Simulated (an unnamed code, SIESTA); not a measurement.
## Code comparison for Sr₂Sb (I4/mmm, 6 atoms in the cell)

Self-consistent single point.

```
Sr2Sb
1.0
   -2.52963     2.52963     8.92548
    2.52963    -2.52963     8.92548
    2.52963     2.52963    -8.92548
Sr Sb
4 2
Direct
  0.00000   0.50000   0.50000
  0.50000   0.00000   0.50000
  0.32191   0.32191   0.00000
  0.67809   0.67809   0.00000
  0.13467   0.13467   0.00000
  0.86533   0.86533   0.00000
```

Shared settings, as the unnamed code writes them: kpoints.mp_grid.grid = 4 4 4; magnetization.spin_orbit = true; scf.occupations.method = fermi_dirac; scf.occupations.width = 0.1 eV. Potentials and cutoffs stand in the table.

```
code                                                                                                                                                               model  pressure (GPa)  largest force (eV/Å)       cutoff
------  ----------------------------------------------------------------------------------------------------------------------------------------------------------------  --------------  --------------------  -----------
unnamed                                                                                                         PBEsol with spin-orbit coupling, PAW files made with PBE           -1.45                 0.076      default
SIESTA  GGA PBEsol with spin-orbit coupling, numerical atomic orbitals DZP, PseudoDojo PBEsol fully relativistic norm-conserving potentials (rewritten from UPF to PSML)               –                 0.192  grid 300 Ry
```

Size of the force on each atom (eV/Å): Sizes of forces hide their directions.

```json
[
 {"code": "unnamed code", "Sr1": "0.000", "Sr2": "0.000", "Sr3": "0.026", "Sr4": "0.026", "Sb5": "0.076", "Sb6": "0.076"},
 {"code": "SIESTA", "Sr1": "0.000", "Sr2": "0.000", "Sr3": "0.083", "Sr4": "0.083", "Sb5": "0.192", "Sb6": "0.192"}
]
```

A dash marks a value that a program does not give, or that is left out as unsure.

No clean gap comes from SIESTA: levels at the Fermi energy touch, overlap or are partly filled at this smearing.

The spread over the programs that give each value: largest force within 0.116 eV/Å.

SIESTA uses small atom-centred bases, whose incompleteness enters pressures, forces and empty levels differently from a plane-wave cutoff.

The starting cell comes from a database of computed structures (which also holds hypothetical and non-ambient phases and stackings), without a prior relaxation at this level. Its lattice was rescaled by a random factor within 2.5 % of one.

Left out of this page: Elk (with a known weakness of the program).

Keys are those of the unnamed code.
